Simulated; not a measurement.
Step by step: surface energy of the Ag(100) slab, the mean of its two faces

We look at the surface energy of the Ag(100) slab, the mean of its two faces. Reaction: 7 Ag (fcc) → cell A.

A: a slab of Ag (fcc, Fm-3m) cut along (100), 7 atoms, square cell of 2.93 Å (8.6 Å²), symmetry P4/mmm within 0.02 Å, 12.4 Å thick under 16 Å of vacuum, in-plane vectors held at the crystal's; planes from bottom to top: Ag × 7; all atoms within 0.5 Å of the crystal's sites, in a cell too small to show a reconstruction; spin state with PBE: run without spin.

Method: PAW, neutral cells at 0 K with nuclei at rest, on structures from PBE. The program runs with its PAW set soft_1. Other levels take these structures. The lattices are those relaxed with PBE, so at other levels the solids can be strained. A dispersion term (D3(BJ), or D4 for r2SCAN) was computed beside these levels and is taken off wherever the name lacks it.

Total energies of the cells in eV, at zero smearing width. They compare only within one column; the weights balance every element.

```csv
cell,atoms,weight,r2SCAN
A: Ag(100) slab,7,+1,-53226.91781
Ag (fcc),1,−7,-7604.00127
```

r2SCAN: (-53226.91781) − 7 × (-7604.00127) = 1.0911 eV; dividing by 2 × 8.605 Å² and converting at 16.022 J/m² per eV/Å² gives 1.02 J/m².
